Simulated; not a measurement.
Take Li₂S in the anti-fluorite structure (space group Fm-3m, No. 225) as the base.

```yaml
crystal:
  lattice:
    - [0.00000, 2.85283, 2.85283]
    - [2.85283, 0.00000, 2.85283]
    - [2.85283, 2.85283, 0.00000]
  atoms:
    - { symbol: Li, position: [0.25000, 0.25000, 0.25000] }
    - { symbol: Li, position: [0.75000, 0.75000, 0.75000] }
    - { symbol: S, position: [0.00000, 0.00000, 0.00000] }
```

Cartesian axes are those of the cell as printed.

Computed with PBE (PAW; 420 eV plane waves; no spin-orbit coupling).

Now apply this change: every lattice vector is shortened by 3.00 %, atoms relaxed at fixed cell.

Q: Predict the stress tensor and what it implies for the stiffness.

A: Stress of the strained cell less that of the base (GPa, compression positive):
```
   4.43    0.00    0.00
   0.00    4.43    0.00
   0.00    0.00    4.43
```

Then B = −ΔP/(ΔV/V₀) with ΔV/V₀ = -0.0873 gives secant stiffness values (nonlinear terms included at this strain): B ≈ 51 GPa.

As a check, the harmonic strain energy −½ V₀ Δσ:ε is 19 meV/atom; the computed energy rise is 17 meV/atom.

Whether these cells are dynamically stable was not tested.
